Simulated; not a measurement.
Consider SnO2 in the rutile structure (space group P4_2/mnm, No. 136; a = 4.7685 Å, c = 3.2114 Å).

One thing is altered: every lattice vector is shortened by 3.10 %, atoms relaxed at fixed cell.

Levels (PAW, earlier PAW set): PBEsol (420 eV, no SOC); r2SCAN (500 eV, without spin-orbit coupling); HSE06 (420 eV, no SOC); PBEsol+SOC (420 eV, noncollinear with spin-orbit coupling).

One geometry, relaxed with PBEsol, under each level:

The valence-band top lists the three highest levels at Γ (Kramers pairs under SOC), from the VBM.

| level | band gap | lowest conduction level above the VBM at special points | valence-band top at Γ | electron mass | hole mass | pressure |
|---|---|---|---|---|---|---|
| PBEsol | 2.01 eV | Γ 2.01 eV; X 5.18 eV; A 5.45 eV; M 5.67 eV | 0.00, -0.86, -0.86 eV | 0.22 mₑ along c, 0.25 mₑ across (at Γ) | 1.5 mₑ along c, 1.2 mₑ across (at Γ) | 23.20 GPa |
| r2SCAN | 2.86 eV | Γ 2.86 eV; X 6.04 eV; A 6.44 eV; M 6.56 eV | – | – | – | 22.50 GPa |
| HSE06 | 3.95 eV | Γ 3.95 eV; X 7.24 eV; A 7.60 eV | – | – | – | – |
| PBEsol+SOC | 2.02 eV | Γ 2.02 eV; X 5.18 eV; A 5.45 eV; M 5.68 eV | 0.00, -0.85, -0.87 eV | 0.22 mₑ along c, 0.25 mₑ across (at Γ) | 1.5 mₑ along c, 1.2 mₑ across (at Γ) | 23.15 GPa |

Single points use the geometry relaxed with PBEsol. Their cutoffs differ, which shifts pressures a little. Differences between runs with and without spin-orbit coupling are approximate. The cells carry an imposed strain or load. Effective masses come from finite differences of ±0.01 Å⁻¹. No phonon test of stability was made.
